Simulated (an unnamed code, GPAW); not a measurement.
An unnamed-code input for a self-consistent single point of Sr2SeS (R-3m, 4 atoms in the cell) (DFT, LDA (PW92), plane waves, PAW files made with PBE):

Unnamed-code input:
```yaml
crystal:
  lattice:
    - [2.134592, 1.232407, 6.979730]
    - [-2.134592, 1.232407, 6.979730]
    - [0.000000, -2.464815, 6.979730]
  atoms:
    - { symbol: Sr, position: [0.247180, 0.247180, 0.247180] }
    - { symbol: Sr, position: [0.752820, 0.752820, 0.752820] }
    - { symbol: Se, position: [0.000000, 0.000000, 0.000000] }
    - { symbol: S, position: [0.500000, 0.500000, 0.500000] }
basis:
  ecutwfc: 420.0
kpoints:
  mp_grid: { grid: [6, 6, 6] }
hamiltonian:
  xc: lda
  pseudopotentials: { paw: { folder: ./paw }, kind: paw }
scf:
  occupations: { method: fixed }
output:
  forces: true
  eigenvalues: true
  stress: true
```

Write the same calculation as an input for GPAW.

One input that does it (others would too):

```python
from ase import Atoms
from ase.units import GPa
from gpaw import GPAW

atoms = Atoms(['Sr', 'Sr', 'Se', 'S'],
              cell=[[2.134592, 1.232407, 6.979730],
                    [-2.134592, 1.232407, 6.979730],
                    [0.000000, -2.464815, 6.979730]],
              scaled_positions=[[0.247180, 0.247180, 0.247180],
                                [0.752820, 0.752820, 0.752820],
                                [0.000000, 0.000000, 0.000000],
                                [0.500000, 0.500000, 0.500000]],
              pbc=True)

calc = GPAW(mode={'name': 'pw', 'ecut': 550},
            xc='LDA',
            kpts={'size': (6, 6, 6), 'gamma': True},
            occupations={'name': 'fixed-uniform'},
            nbands=-8,
            convergence={'bands': -6},
            symmetry={'symmorphic': False, 'tolerance': 0.0005},
            maxiter=100)

atoms.calc = calc

energy = atoms.get_potential_energy()
print('Energy (eV):', round(energy, 6))
forces = atoms.get_forces()
print('Forces (eV/Ang):')
print(forces.round(5))
stress = atoms.get_stress()
print('Stress (GPa, Voigt):', (stress / GPa).round(4))
```

Basis settings and potentials, where a program has them, do not carry over. This input uses DFT LDA (Perdew-Wang 92), plane waves, GPAW PAW datasets LDA (gpaw-data 1.0.1). LDA parametrisations can differ slightly between programs. Both were run: pressure -0.72 GPa in the unnamed code and -0.48 in GPAW; gap on the mesh 1.982 eV in the unnamed code and 2.008 in GPAW. The unnamed code's pressure is the one without its finite-basis correction.

On the unnamed code: the starting cell comes from a database of computed structures (which also holds hypothetical and non-ambient phases and stackings), without a prior relaxation at this level. For this run, on top of that: lattice scaled by 0.98.

On GPAW: the starting cell comes from a database of computed structures (which also holds hypothetical and non-ambient phases and stackings), without a prior relaxation at this level. For this run, on top of that: lattice scaled by 0.98.
